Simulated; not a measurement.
# Energy of MoSi2 (space group No. 180) less that of C11b MoSi2, by level of theory

No measured value is used here.

```tsv
level (code)	value (meV/atom)
LDA	28
PBE-D4	[?]
r²SCAN	30
r²SCAN-D4	30
r²SCAN+rVV10	30
```

Question: Some entries are withheld; supply them.

Answer: 
- PBE-D4, value (meV/atom): 26

LDA, PBE-D4, r²SCAN, r²SCAN-D4, r²SCAN+rVV10: the relaxation could not lower the start's symmetry, so the cell can be a saddle point above a distorted one. Each level is taken at its own relaxed cell. The program's density-functional and Hartree–Fock values are scalar-relativistic unless marked +SOC, with PAW data made under PBE.
